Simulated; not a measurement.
Element substitutions in SiC

Start from SiC in the zinc blende structure (space group F-43m, No. 216; a = 4.3563 Å).

Each row replaces one element on all its sites; cell and atoms are relaxed.

All numbers come from an electronic-structure code, r2SCAN, PAW, cutoff 500 eV, scalar-relativistic without spin-orbit coupling.

```
change      density  shortest interatomic distance
-------  ----------  -----------------------------
base     3.22 g/cm³                     3.565 bohr
C → Pb   6.53 g/cm³                     5.081 bohr
Si → Pb  9.78 g/cm³                     4.337 bohr
Si → Mg  1.89 g/cm³                     4.122 bohr
```

No phonon test of stability was made. As relaxed here, PbSi, PbC and MgC are hypothetical phases, not in the database extracts checked. The final runs are not spin-polarised.
